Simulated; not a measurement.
Start from V₂Ga₅ (space group P4/mbm, No. 127).

```yaml
crystal:
  lattice:
    - [8.85387, 0.00000, 0.00000]
    - [0.00000, 8.85387, 0.00000]
    - [0.00000, 0.00000, 2.64440]
  atoms:
    - { symbol: V, position: [0.67947, 0.17947, 0.50000] }
    - { symbol: V, position: [0.32053, 0.82053, 0.50000] }
    - { symbol: V, position: [0.82053, 0.67947, 0.50000] }
    - { symbol: V, position: [0.17947, 0.32053, 0.50000] }
    - { symbol: Ga, position: [0.56141, 0.70630, 0.00000] }
    - { symbol: Ga, position: [0.43859, 0.29370, 0.00000] }
    - { symbol: Ga, position: [0.29370, 0.56141, 0.00000] }
    - { symbol: Ga, position: [0.70630, 0.43859, 0.00000] }
    - { symbol: Ga, position: [0.06141, 0.79370, 0.00000] }
    - { symbol: Ga, position: [0.93859, 0.20630, 0.00000] }
    - { symbol: Ga, position: [0.79370, 0.93859, 0.00000] }
    - { symbol: Ga, position: [0.20630, 0.06141, 0.00000] }
    - { symbol: Ga, position: [0.50000, 0.00000, 0.00000] }
    - { symbol: Ga, position: [0.00000, 0.50000, 0.00000] }
```

Cartesian axes are those of the cell as printed.

Method: PBEsol, no SOC.

It is then changed as follows: every lattice vector is shortened by 1.31 %; the atoms relax in the strained cell.

Predict the stress tensor and what it implies for the stiffness.

Stress of the strained cell less that of the base (GPa, compression positive):
```
    5.4     0.0     0.0
    0.0     5.4     0.0
    0.0     0.0     6.0
```

Then B = −ΔP/(ΔV/V₀) with ΔV/V₀ = -0.0388 gives secant stiffness values (nonlinear terms included at this strain): B (at held cell shape, above the free-shape value) ≈ 144 GPa.

As a check, the harmonic strain energy −½ V₀ Δσ:ε is 10 meV/atom; the computed energy rise is 9.6 meV/atom.

No phonon test of stability was made. Seeded moments were not kept for the base. The final runs are not spin-polarised.
